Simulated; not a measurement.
A (0001) superlattice of 6 layers of AlN and 6 of GaN (both in the wurtzite type), in-plane lattice that of GaN strained by +2 %; the cell holds Al6N12Ga6. The layers are 14.6 Å (AlN) and 15.6 Å (GaN) thick, and the averaged potential energy of an electron has a slope of +6.5 MV/cm × e in AlN.

Computed with PBE (plane waves to 420 eV, PAW). Spin–orbit coupling is left out. Its k-point mesh 9×9×1, Fermi–Dirac width 0.01 eV.

Problem. What slope does periodicity ask of GaN, and what drop builds up across AlN?

Solution. The potential must return over a period, so the slope in GaN is −(+6.5) × 14.6 / 15.6 ≈ -6 MV/cm × e if the steps at the two interfaces cancel; the supercell shows -5.4. The drop across AlN is about 0.9 eV.
